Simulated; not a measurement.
```yaml
crystal:
  lattice:
    - [5.57390, 0.00000, 0.00000]
    - [0.00000, 5.24372, 0.00000]
    - [0.00000, 0.00000, 9.52588]
  atoms:
    - { symbol: Si, position: [0.99710, 0.98939, 0.00000] }
    - { symbol: C, position: [0.97567, 0.34564, 0.00000] }
    - { symbol: Si, position: [0.66957, 0.48939, 0.00000] }
    - { symbol: C, position: [0.69099, 0.84564, 0.00000] }
    - { symbol: Ga, position: [0.50623, 0.99578, 0.15907] }
    - { symbol: N, position: [0.50576, 0.38279, 0.15472] }
    - { symbol: Ga, position: [0.16044, 0.49578, 0.15907] }
    - { symbol: N, position: [0.16090, 0.88279, 0.15472] }
    - { symbol: Ga, position: [0.99740, 0.00544, 0.33007] }
    - { symbol: N, position: [0.00328, 0.38216, 0.33315] }
    - { symbol: Ga, position: [0.66927, 0.50544, 0.33007] }
    - { symbol: N, position: [0.66338, 0.88216, 0.33315] }
    - { symbol: Ga, position: [0.49798, 0.00598, 0.50000] }
    - { symbol: N, position: [0.50206, 0.38266, 0.50000] }
    - { symbol: Ga, position: [0.16869, 0.50598, 0.50000] }
    - { symbol: N, position: [0.16461, 0.88266, 0.50000] }
    - { symbol: Ga, position: [0.99740, 0.00544, 0.66993] }
    - { symbol: N, position: [0.00328, 0.38216, 0.66685] }
    - { symbol: Ga, position: [0.66927, 0.50544, 0.66993] }
    - { symbol: N, position: [0.66338, 0.88216, 0.66685] }
    - { symbol: Ga, position: [0.50623, 0.99578, 0.84093] }
    - { symbol: N, position: [0.50576, 0.38279, 0.84528] }
    - { symbol: Ga, position: [0.16044, 0.49578, 0.84093] }
    - { symbol: N, position: [0.16090, 0.88279, 0.84528] }
```

These are PBE (plane waves to 420 eV, PAW) values and carry that method's errors. Spin–orbit coupling is left out; PBE gaps are too small against experiment. Its k-point mesh 4×5×3, Fermi–Dirac width 0.01 eV.

**Question.** This cell holds two materials in layers. Name them, and give its gap.

**Answer.** A (11-20) superlattice of 1 layers of SiC and 5 of GaN (both in the wurtzite type), in-plane lattice that of GaN; the cell holds Si2C2Ga10N10 (SiC held in this type, which need not be the stable form).
* **strain of bulk SiC held on this lattice, in plane and along the normal**: +4.08 and +3.34 %, then -0.90 %
* **PBE gap of the superlattice over the mesh and listed points off it**: 2.04 eV
